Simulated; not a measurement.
Take AlAs in the zinc blende structure (space group F-43m, No. 216; a = 5.675 Å) as the base.

Levels (PAW): PBEsol (420 eV, no SOC); r2SCAN (500 eV, scalar-relativistic without spin-orbit coupling); HSE06 (420 eV, no spin-orbit coupling).

At the geometry relaxed with PBEsol, these levels gave the following band gaps, in shuffled order: (a) 2.09 eV, (b) 1.81 eV, (c) 1.34 eV.

Match each gap to its level.

(a) HSE06; (b) r2SCAN; (c) PBEsol.

Single points use the geometry relaxed with PBEsol. HSE06 gaps are upper bounds (no full band path). Whether these cells are dynamically stable was not tested.
